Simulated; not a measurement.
A structure of WSe2 on TaS2 (TaS2 trigonal-prismatic (1H); WSe2 trigonal-prismatic (1H); facing Se atop S, which symmetry holds and which is mostly a maximum against sliding; layers strained to one cell) off equilibrium:

```
CELL_PARAMETERS angstrom
      3.31285     0.00000     0.00000
     -1.65642     2.86901     0.00000
      0.00000     0.00000    27.60000
ATOMIC_POSITIONS crystal
  S  0.66667 0.33333 0.32609
  Ta 0.33333 0.66667 0.38297
  S  0.66667 0.33333 0.43986
  Se 0.66667 0.33333 0.55217
  W  0.00000 0.00000 0.61304
  Se 0.66667 0.33333 0.67391
```

Calculation: PBE+D3(BJ) (plane waves to 420 eV, PAW). No spin–orbit coupling; the runs are not spin-polarised. Its k-point mesh 15×15×1, Fermi–Dirac width 0.05 eV. A dipole correction is on.

Problem. What forces act on the atoms (eV/Å, in the order given)?

Solution. 
```csv
atom,Fx,Fy,Fz
S1,0.000,0.000,-0.042
Ta2,0.000,0.000,0.193
S3,0.000,0.000,-0.468
Se4,0.000,0.000,0.413
W5,0.000,0.000,-0.023
Se6,0.000,0.000,-0.073
```
